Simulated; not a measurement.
**Ag2O: response to strain**

Start from Ag2O (space group Pn-3m, No. 224).

```
Ag2O
1.0
    4.81239     0.00000     0.00000
    0.00000     4.81239     0.00000
    0.00000     0.00000     4.81239
Ag O
4 2
Cartesian
  3.60929   1.20310   3.60929
  1.20310   3.60929   3.60929
  3.60929   3.60929   1.20310
  1.20310   1.20310   1.20310
  0.00000   0.00000   0.00000
  2.40619   2.40619   2.40619
```

Cartesian axes are those of the cell as printed.

Strains are applied to the cell and any free atomic positions relax.

Computed with PBE (PAW; 420 eV plane waves; no SOC).

Notes on the quantities. pressure: mean of the normal stresses, compression positive; energy relative to the base: free energy F.

| change | pressure | shortest interatomic distance | energy relative to the base |
|---|---|---|---|
| base | 0.0 GPa | 3.938 bohr | 0 meV/atom |
| uniaxial strain ε_zz = +0.60 % | -0.4 GPa | 3.946 bohr | +0.1 meV/atom |
| uniaxial strain ε_zz = +1.20 % | -0.8 GPa | 3.954 bohr | +0.6 meV/atom |
| uniaxial strain ε_zz = +1.80 % | -1.2 GPa | 3.962 bohr | +1.3 meV/atom |
| uniaxial strain ε_zz = +2.40 % | -1.6 GPa | 3.970 bohr | +2.4 meV/atom |
| uniaxial strain ε_zz = +3.00 % | -1.9 GPa | 3.978 bohr | +3.7 meV/atom |

The mesh was chosen for an insulator and is coarse for the gapless case. Whether these cells are dynamically stable was not tested. No Hubbard U is applied, and correlation can decide whether such a compound is a metal. The final runs are not spin-polarised.
